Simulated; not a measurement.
HfC, response to strain

Base system: HfC in the rock salt structure (space group Fm-3m, No. 225; a = 4.651 Å; relaxed with 0.1 eV smearing). Axes: x, y, z lie along the cube axes.

Strains are applied to the cell and any free atomic positions relax; under biaxial strain the out-of-plane vector relaxes too.

Calculations: PBE, no SOC.

| biaxial strain, plane normal [001], relaxed out of plane (%) | out-of-plane strain (%) |
|---|---|
| -3 | 1.28 |
| -2.5 | 1.06 |
| -2 | 0.85 |
| -1.5 | 0.63 |
| -1 | 0.42 |
| -0.5 | ? |
| 0 | 0.00 |

Task: Fit ε⊥ = −νε + γε² (strains in %) to the rows shown and predict the withheld row.

Result: Least squares on the printed values gives ν = 0.42 (the biaxial Poisson response) and γ = 0.003 (largest residual 0.00 %); this predicts 0.21 %, and the run gives 0.21 %, in agreement.

Whether these cells are dynamically stable was not tested. The final runs are not spin-polarised.
